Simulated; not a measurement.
Consider GeS in the GeS type structure (space group Pnma, No. 62; layered, stacked along the Cartesian x axis).

```
CELL_PARAMETERS angstrom
     10.66092     0.00000     0.00000
      0.00000     3.68123     0.00000
      0.00000     0.00000     4.35573
ATOMIC_POSITIONS crystal
  Ge 0.62456 0.75000 0.63494
  Ge 0.87544 0.25000 0.13494
  Ge 0.37544 0.25000 0.36506
  Ge 0.12456 0.75000 0.86506
  S  0.34932 0.75000 0.99502
  S  0.15068 0.25000 0.49502
  S  0.65068 0.25000 0.00498
  S  0.84932 0.75000 0.50498
```

Level of theory: PBE-D3(BJ) (PAW; 420 eV plane waves; scalar-relativistic without spin-orbit coupling).

Before the change:

- Density: 4.07 g/cm³
- Band gap: 1.24 eV

The change: the layers are restacked (two layers a cell, second turned by 180° and not shifted, start Pnnm; a/√3 is a third of the long diagonal of a hexagonal layer's cell, and shifts in brackets are in units of the in-plane vectors) and relaxed.

Starting cell:

```
CELL_PARAMETERS angstrom
     -3.68123     0.00000     0.00000
      0.00000    -4.35573     0.00000
      0.00000     0.00000    10.66092
ATOMIC_POSITIONS crystal
  Ge 0.25000 0.13494 0.00000
  S  0.75000 0.50498 0.02612
  S  0.25000 0.00498 0.22477
  Ge 0.75000 0.63494 0.25089
  Ge 0.75000 0.86506 0.50000
  S  0.25000 0.49502 0.52612
  S  0.75000 0.99502 0.72477
  Ge 0.25000 0.36506 0.75089
```

Question: Predict the new density.

Answer: The density falls by 0.065 g/cm³ (4.07 g/cm³ → 4.00 g/cm³).

Question: How does this affect the energy relative to the base?

Answer: The energy increases by 28 meV/atom.

Question: Estimate the effect on the gap character.

Answer: The gap character (in this cell's own zone, which can be folded) amounts to indirect, Γ–X (67 % along) → Γ.

Question: Predict the new band gap.

Answer: The band gap falls by 0.62 eV (1.24 eV → 0.62 eV).

Whether these cells are dynamically stable was not tested. The program warned that a D3 coordination switch lies within reach, so dispersion energies are less smooth here. Labels are those of the standard path for the cell's own space group, whose axes are ordered differently from the starting cell's: X of the restacked crystal lies along the longer in-plane axis (4.24 Å after relaxation).
